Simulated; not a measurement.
BP under load (space group I-4m2), PBEsol with spin-orbit coupling, rigid bands. Condition of this run: uniaxial stress zz = -2 GPa (compression positive) (the target of the relaxation). Band gap 1.05 eV, N_c = 2.78e19 cm⁻³ and N_v = 1.46e19 cm⁻³ at 300 K, conductivity masses along y (a = (0.00, 2.26, 2.27) Å; b = (2.26, 0.00, 2.27) Å; c = (2.26, 2.26, 0.00) Å) of 0.401 mₑ (electrons) and 0.432 mₑ (holes). Take k_BT = 0.02585 eV.

### Question
Find the intrinsic carrier density and the intrinsic Fermi level.

### Answer
n_i = √(N_c N_v) exp(−E_g/2k_BT) = 2.01e19 × exp(−20.31) ≈ 3.05e10 cm⁻³. The level lies (k_BT/2) ln(N_v/N_c) = -8 meV from mid-gap (positive towards the conduction band). Each 0.1 eV added to the gap lowers n_i by a factor of 6.9.

### Question
A film of it is 8 nm thick, with its normal along the direction named. Estimate the confinement energies in an infinite well.

### Answer
ħ²π²/(2m t²) = 0.376 eV·nm²/(m/mₑ × t²) gives 14.7 meV for electrons and 13.6 meV for holes, so the gap would widen to about 1.08 eV. Finite barriers and nonparabolic bands lower this, and with several valleys or bands the heaviest mass along the normal sets the lowest level, not this average.

### Question
What built-in voltage has an abrupt junction with N_A = 1e16 and N_D = 1e18 cm⁻³, all dopants ionised?

### Answer
V_bi = E_g/e − (k_BT/e) ln(N_c N_v/(N_A N_D)) = 1.05 − 0.02585 × 10.61 = 0.78 V, for the computed gap.

Rigid bands with the computed gap; masses take one relaxation time for all states.
